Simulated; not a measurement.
Step 4 of the relaxation of Pb on the Ge site + C on the Ge site in germanium, charge 0: positions (Å) and forces (eV/Å). All values below come from PBE, PAW (plane waves to 420 eV). 2×2×2 shifted k-points, no spin polarisation. The relaxation began from host sites, with small random moves.

```
64
Lattice="11.5200 0.0000 0.0000 0.0000 11.5200 0.0000 0.0000 0.0000 11.5200" Properties=species:S:1:pos:R:3:forces:R:3 pbc="T T T"
Pb     0.1929     0.1845     0.1895   -0.2299   -0.1801   -0.2031
Ge     0.2679     2.6939     2.7004   -0.2193    0.2304    0.1675
C      1.5599     1.5630     1.5514    0.0642   -0.0323    0.0853
Ge     1.4615     4.2736     4.2731    0.0572    0.0015    0.0113
Ge     2.6981     0.2605     2.6975    0.1965   -0.1693    0.1596
Ge     2.7043     2.6983     0.2586    0.1741    0.1996   -0.1930
Ge     4.2734     1.4571     4.2714    0.0189    0.0472    0.0148
Ge     4.2748     4.2737     1.4566    0.0266    0.0127    0.0553
Ge    -0.0018    -0.0048     5.7540    0.0020   -0.0032    0.0132
Ge    -0.0016     2.8991     8.6224   -0.0077    0.0041   -0.0139
Ge     1.4367     1.4306     7.2015    0.0167    0.0294   -0.0088
Ge     1.4345     4.2399    10.1647   -0.0294   -0.0123   -0.0265
Ge     2.9056    -0.0076     8.6205    0.0086    0.0110   -0.0228
Ge     2.8855     2.8824     5.7711    0.0200    0.0145   -0.0081
Ge     4.2444     1.4309    10.1611   -0.0133   -0.0433   -0.0026
Ge     4.3221     4.3181     7.2169   -0.0122   -0.0047   -0.0298
Ge    -0.0005     5.7553    -0.0075    0.0026    0.0000    0.0238
Ge    -0.0017     8.6201     2.9003    0.0009   -0.0307    0.0232
Ge     1.4371     7.2004     1.4320    0.0187   -0.0048    0.0209
Ge     1.4341    10.1628     4.2406   -0.0440   -0.0056   -0.0159
Ge     2.8884     5.7720     2.8847   -0.0015   -0.0160    0.0011
Ge     2.9043     8.6208    -0.0065    0.0241   -0.0243    0.0012
Ge     4.3231     7.2175     4.3196   -0.0023   -0.0261   -0.0071
Ge     4.2435    10.1642     1.4297   -0.0152   -0.0088   -0.0292
Ge     0.0082     5.7229     5.7254   -0.0324   -0.0163   -0.0265
Ge    -0.0062     8.6286     8.6296   -0.0179    0.0101   -0.0012
Ge     1.4377     7.1828     7.1811    0.0192   -0.0297   -0.0175
Ge     1.5251    10.0254    10.0248    0.0772   -0.0099    0.0032
Ge     2.8671     5.7205     8.6775    0.0529   -0.0105    0.0122
Ge     2.8693     8.6785     5.7214    0.0435    0.0119   -0.0135
Ge     4.3265     7.1778    10.0835    0.0033    0.0125   -0.0097
Ge     4.3273    10.0837     7.1792    0.0140   -0.0088    0.0051
Ge     5.7575    -0.0050    -0.0076    0.0094   -0.0017    0.0160
Ge     5.7724     2.8843     2.8831   -0.0058    0.0047    0.0146
Ge     7.2023     1.4323     1.4323    0.0012    0.0270    0.0199
Ge     7.2214     4.3186     4.3188   -0.0279   -0.0021   -0.0181
Ge     8.6223    -0.0071     2.9023   -0.0237    0.0139    0.0069
Ge     8.6238     2.9012    -0.0067   -0.0144    0.0141    0.0132
Ge    10.1651     1.4311     4.2413    0.0038   -0.0530   -0.0233
Ge    10.1720     4.2383     1.4297   -0.0306   -0.0117   -0.0257
Ge     5.7256     0.0011     5.7230   -0.0213   -0.0101   -0.0245
Ge     5.7242     2.8650     8.6785   -0.0013    0.0586    0.0020
Ge     7.1832     1.4352     7.1793   -0.0183   -0.0038   -0.0152
Ge     7.1824     4.3249    10.0835    0.0148   -0.0040   -0.0073
Ge     8.6297    -0.0125     8.6265    0.0119   -0.0080    0.0069
Ge     8.6828     2.8650     5.7214    0.0038    0.0614   -0.0068
Ge    10.0261     1.5179    10.0257    0.0150    0.0696   -0.0029
Ge    10.0909     4.3226     7.1792   -0.0132    0.0030    0.0123
Ge     5.7268     5.7232     0.0007   -0.0239   -0.0146   -0.0217
Ge     5.7246     8.6777     2.8647   -0.0103    0.0144    0.0322
Ge     7.1846     7.1822     1.4298   -0.0186   -0.0279    0.0312
Ge     7.1809    10.0833     4.3241    0.0158   -0.0124    0.0138
Ge     8.6818     5.7208     2.8620    0.0245   -0.0126    0.0501
Ge     8.6335     8.6282    -0.0144   -0.0020    0.0071   -0.0032
Ge    10.0913     7.1760     4.3239   -0.0311    0.0141   -0.0016
Ge    10.0255    10.0222     1.5233    0.0158    0.0133    0.0627
Ge     5.7634     5.7594     5.7597    0.0087   -0.0017    0.0088
Ge     5.7549     8.6329     8.6331   -0.0118   -0.0255   -0.0121
Ge     7.2036     7.1983     7.1991   -0.0042   -0.0002   -0.0129
Ge     7.1949    10.0742    10.0753   -0.0240    0.0064   -0.0132
Ge     8.6394     5.7513     8.6330   -0.0226   -0.0158   -0.0185
Ge     8.6390     8.6330     5.7508   -0.0102   -0.0190   -0.0099
Ge    10.0808     7.1921    10.0747   -0.0046   -0.0285   -0.0069
Ge    10.0815    10.0753     7.1931   -0.0213   -0.0031   -0.0354
```

The cell's energy here lies 0.027 eV above the relaxed end, reached after 6 steps.
